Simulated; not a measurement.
## CdS: response to strain

Start from CdS in the zinc blende structure (space group F-43m, No. 216; a = 5.824 Å). Axes: x, y, z lie along the cube axes.

Strains are applied to the cell and any free atomic positions relax; under biaxial strain the out-of-plane vector relaxes too.

Level of theory: PBEsol, no spin-orbit coupling.

Notes on the quantities. pressure: mean of the normal stresses, compression positive; energy relative to the base: free energy F.

```json
[
 {"change": "base", "pressure": "0.00 GPa", "energy relative to the base": "0 meV/atom", "shortest interatomic distance": "252.2 pm", "electron mass": "0.11 mₑ (at Γ)"},
 {"change": "biaxial strain −1.12 %, plane normal [001], relaxed out of plane", "pressure": "0.37 GPa", "energy relative to the base": "+1.0 meV/atom", "shortest interatomic distance": "251.7 pm", "electron mass": "–"},
 {"change": "biaxial strain −1.04 %, plane normal [001], relaxed out of plane", "pressure": "0.35 GPa", "energy relative to the base": "+0.8 meV/atom", "shortest interatomic distance": "251.7 pm", "electron mass": "0.11 mₑ (at Γ)"},
 {"change": "biaxial strain +0.71 %, plane normal [001], relaxed out of plane", "pressure": "-0.22 GPa", "energy relative to the base": "+0.4 meV/atom", "shortest interatomic distance": "252.5 pm", "electron mass": "0.11 mₑ (at Γ)"},
 {"change": "uniaxial strain ε_yy = −2.10 %", "pressure": "1.35 GPa", "energy relative to the base": "+2.6 meV/atom", "shortest interatomic distance": "250.4 pm", "electron mass": "0.12 mₑ (at Γ)"},
 {"change": "tensor shear ε_yz = +0.79 %", "pressure": "0.00 GPa", "energy relative to the base": "+0.5 meV/atom", "shortest interatomic distance": "252.1 pm", "electron mass": "0.11 mₑ (at Γ)"}
]
```

The levels and masses belong to the bands next to the band gap. Effective masses come from finite differences of ±0.01 Å⁻¹. No phonon test of stability was made.
